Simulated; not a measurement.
# (GaN)1/(InN)1 wurtzite (10-10) superlattice on GaN

A (10-10) superlattice of 1 layers of GaN and 1 of InN (both in the wurtzite type), in-plane lattice that of GaN; the cell holds Ga2N4In2.

Level of theory: PBE (plane waves to 420 eV, PAW). Spin–orbit coupling is left out; PBE gaps are too small against experiment. Its k-point mesh 10×6×5, Fermi–Dirac width 0.01 eV.

```
Quantity                                                             Result
------------------------------------------------------------------  -------
period                                                               6.16 Å
in-plane lattice vector                                             3.218 Å
PBE gap of the superlattice over the mesh and listed points off it  0.34 eV
```

```
CELL_PARAMETERS angstrom
      3.21813     0.00000     0.00000
      0.00000     5.24372     0.00000
      0.00000     0.00000     6.15592
ATOMIC_POSITIONS crystal
  Ga 0.00000 0.99563 0.99397
  N  0.00000 0.36758 0.01091
  Ga 0.50000 0.49563 0.15838
  N  0.50000 0.86758 0.14144
  In 0.50000 0.99045 0.47703
  N  0.50000 0.39834 0.46238
  In 0.00000 0.49045 0.67532
  N  0.00000 0.89834 0.68998
```
